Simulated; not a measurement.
## The (110) surface of silicon in its 1x1 cell, relaxed from an ideal cut (the real face may reconstruct), outermost plane spacing 1.93 Å in the ideal cut, from a spin-polarised start

All values below come from PBE (plane waves to 420 eV, PAW).

Set-up: 14 atoms, 11.6 Å thick at the start; mesh 7x5x1; 0.025 eV smearing; dipole correction on; all atoms relaxed; start symmetry kept, larger cells not searched; spin-polarised from one start with parallel moments (other orders not tried), ending with about 0.8 μB a cell, a value that depends on the mesh; orders that need a larger cell were not tried, no spin-orbit, no U. The slab shows no gap over 0.04 eV on its mesh.

| Item | Result |
|---|---|
| surface energy (mean of both faces) | 1.75 J/m² |
| surface energy before relaxation | 1.81 J/m² |
| work function of the top face | 4.77 eV |
| ionisation potential (bulk valence edge below the top vacuum level) | 4.97 eV |
| energy released by relaxation | 0.16 eV |
| cost | about 6 core-minutes (a rough figure) |
